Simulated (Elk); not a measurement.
Worked example: self-consistent single point of MnFeSi4 (P4/mmm, 6 atoms in the cell) in Elk.

Method of the run: LDA (PW92), all-electron FP-LAPW, Elk's shipped species files, LAPW+lo basis run with Elk 10.2.4.

```yaml
crystal:
  lattice:
    - [2.72947, 0.00000, 0.00000]
    - [0.00000, 2.72947, 0.00000]
    - [0.00000, 0.00000, 10.28549]
  atoms:
    - { symbol: Mn, position: [0.00000, 0.00000, 0.50000], spin: 4.0 }
    - { symbol: Fe, position: [0.00000, 0.00000, 0.00000] }
    - { symbol: Si, position: [0.50000, 0.50000, 0.36453] }
    - { symbol: Si, position: [0.50000, 0.50000, 0.63547] }
    - { symbol: Si, position: [0.50000, 0.50000, 0.86434] }
    - { symbol: Si, position: [0.50000, 0.50000, 0.13566] }
```
(The spins are starting values, not results.)

Reference input (self-consistent single point, DFT, PBEsol, all-electron FP-LAPW, Elk's shipped species files, LAPW+lo basis): xctype = 22; spinpol = true; rgkmax = 7.5; swidth = 0.00367493 Ha; ngridk = 7 7 2; reducebf = 0.5; gmaxvr = 16 1/bohr; nxoapwlo = 1; rmtscf = 0.92; maxscl = 100. This run's input differs from it in these lines:

```diff
@@ -2,5 +2,2 @@
   0
-
-xctype
-  22
```

Output (repeated stretches shortened):

```
│ Self-consistent loop started │
│ Loop number : 1 │
 total energy                :     -3617.95760487
 total moment                :    1.160341475
│ Loop number : 2 │
 total energy                :     -3615.19516333
 total moment                :    1.180452292
RMS change in Kohn-Sham potential (target) :   0.3248961197     (  0.1000000000E-05)
Absolute change in total energy (target)   :    2.762441539     (  0.1000000000E-03)
│ Loop number : 3 │
 total energy                :     -3612.11450888
 total moment                :    1.140408205
RMS change in Kohn-Sham potential (target) :   0.3737748752     (  0.1000000000E-05)
   [... lines left out ...]
│ Loop number : 38 │
 total energy                :     -3583.38834730
 total moment                :   0.1476599608E-02
RMS change in Kohn-Sham potential (target) :   0.1240754111E-05 (  0.1000000000E-05)
Absolute change in total energy (target)   :   0.1521436570E-04 (  0.1000000000E-03)
│ Loop number : 39 │
 total energy                :     -3583.38843846
 total moment                :   0.9868158273E-03
RMS change in Kohn-Sham potential (target) :   0.7242585674E-06 (  0.1000000000E-05)
Absolute change in total energy (target)   :   0.8735053007E-04 (  0.1000000000E-03)
Convergence targets achieved

│ Loop number : 40 │

Energies :
 Fermi                       :     0.374524583102
 xc effective B-field        :    -0.420114381746E-08
 external B-field            :      0.00000000000
 total energy                :     -3583.38838117
 (external B-field energy excluded from total)

Density of states at Fermi energy :    99.81165480
 (states/Hartree/unit cell)

Estimated indirect band gap :   0.2605798590E-02
 from k-point     10 to k-point      5
Estimated direct band gap   :   0.6279027529E-02
 at k-point     10

Charges :
 core                        :    60.00000000
 valence                     :    47.00000000
 interstitial                :    10.66398376
 muffin-tins (core leakage)
  species :    1 (Mn)
   atom    1                 :    23.90151092     (  0.5804423608E-10)
  species :    2 (Fe)
   [... lines left out ...]
  species :    2 (Fe)
   atom    1                 :   0.2258505085E-03
  species :    3 (Si)
   atom    1                 :  -0.5407483904E-05
   atom    2                 :  -0.5407483904E-05
   atom    3                 :  -0.9233087861E-05
   atom    4                 :  -0.9233087861E-05
 total in muffin-tins        :   0.5803651215E-03
 total moment                :   0.5843131487E-03

│ Self-consistent loop stopped │
```

The run converged in 40 iterations. The count includes the last loop, which Elk runs after its targets are met. Against the reference run the size of the net moment goes from 0.03 to 0.00 μB/atom.

The starting cell comes from a database of computed structures (which also holds hypothetical and non-ambient phases and stackings), without a prior relaxation at this level. The starting moments vanished: the run ended non-magnetic, which need not be the lowest state. Values depend on the basis (sphere radii, cutoffs, local orbitals), which need not be converged. The log's line on a gap gives a spacing of levels on this mesh, which the program prints for metals too.

Cost on one core of a shared machine: roughly 4 min.
